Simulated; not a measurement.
Start of a relaxation of (GaP)7/(CuBr)7 zinc blende (110) superlattice on GaP:

```
CELL_PARAMETERS angstrom
      3.89389     0.00000     0.00000
      0.00000     5.50491     0.00000
      0.00000     0.00000    28.22434
ATOMIC_POSITIONS crystal
  Ga 0.00000 0.00000 0.00000
  P  0.50000 0.25000 0.00000
  Ga 0.50000 0.50000 0.06898
  P  0.00000 0.75000 0.06898
  Ga 0.00000 0.00000 0.13796
  P  0.50000 0.25000 0.13796
  Ga 0.50000 0.50000 0.20694
  P  0.00000 0.75000 0.20694
  Ga 0.00000 0.00000 0.27592
  P  0.50000 0.25000 0.27592
  Ga 0.50000 0.50000 0.34491
  P  0.00000 0.75000 0.34491
  Ga 0.00000 0.00000 0.41389
  P  0.50000 0.25000 0.41389
  Cu 0.50000 0.50000 0.48531
  Br 0.00000 0.75000 0.48531
  Cu 0.00000 0.00000 0.55919
  Br 0.50000 0.25000 0.55919
  Cu 0.50000 0.50000 0.63307
  Br 0.00000 0.75000 0.63307
  Cu 0.00000 0.00000 0.70694
  Br 0.50000 0.25000 0.70694
  Cu 0.50000 0.50000 0.78082
  Br 0.00000 0.75000 0.78082
  Cu 0.00000 0.00000 0.85470
  Br 0.50000 0.25000 0.85470
  Cu 0.50000 0.50000 0.92857
  Br 0.00000 0.75000 0.92857
```

The numbers are results of PBE (plane waves to 420 eV, PAW), not measurements. No spin–orbit coupling. Its k-point mesh 6×5×1, Fermi–Dirac width 0.01 eV.

Held fixed: cell quantities a, b, angles; free forces relaxed under 0.02 eV/Å.

**Question.** What does it relax into, and how much energy is released?

**Answer.** The energy falls by 1.055 eV, and the end has space group Pmm2, which the start had and the run cannot lower.

```
CELL_PARAMETERS angstrom
      3.89389     0.00000     0.00000
      0.00000     5.50491     0.00000
      0.00000     0.00000    28.46659
ATOMIC_POSITIONS crystal
  Ga 0.00000 0.00949 0.00843
  P  0.50000 0.24209 0.99904
  Ga 0.50000 0.47345 0.06941
  P  0.00000 0.72325 0.07037
  Ga 0.00000 0.97634 0.13879
  P  0.50000 0.22636 0.13845
  Ga 0.50000 0.47497 0.20694
  P  0.00000 0.72494 0.20694
  Ga 0.00000 0.97634 0.27510
  P  0.50000 0.22636 0.27543
  Ga 0.50000 0.47345 0.34448
  P  0.00000 0.72325 0.34352
  Ga 0.00000 0.00949 0.40546
  P  0.50000 0.24209 0.41485
  Cu 0.50000 0.47072 0.47762
  Br 0.00000 0.76645 0.48696
  Cu 0.00000 0.01681 0.55849
  Br 0.50000 0.28771 0.55929
  Cu 0.50000 0.51612 0.63294
  Br 0.00000 0.78864 0.63298
  Cu 0.00000 0.01638 0.70694
  Br 0.50000 0.28885 0.70694
  Cu 0.50000 0.51612 0.78095
  Br 0.00000 0.78864 0.78091
  Cu 0.00000 0.01681 0.85539
  Br 0.50000 0.28771 0.85460
  Cu 0.50000 0.47072 0.93626
  Br 0.00000 0.76645 0.92692
```
